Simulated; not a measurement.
## A computed series for ZrS2: response to strain

The parent structure is ZrS2 in the CdI2 type structure (space group P-3m1, No. 164; a = 3.635 Å, c = 5.720 Å; layered, stacked along the Cartesian z axis).

Strains are applied to the cell and any free atomic positions relax.

The values are results of PBE-D3(BJ), PAW, 420 eV (no spin-orbit coupling), not measurements.

Notes on the quantities. energy relative to the base: free energy F.

```csv
isotropic strain (%),energy relative to the base (meV/atom)
-2,11.9
-1.5,6.6
-1,2.9
-0.5,0.7
0,0.0
0.5,0.7
1,2.7
2,?
2.5,16.0
```

Q: Fit ΔE = Aε² + Bε³ (ε in %) to the rows shown and predict the withheld row.

A: Least squares on the printed values gives A = 2.79 and B = -0.093 meV/atom (largest residual 0.0 meV/atom); this predicts 10.4 meV/atom, and the run gives 10.4 meV/atom, in agreement.

No phonon test of stability was made.
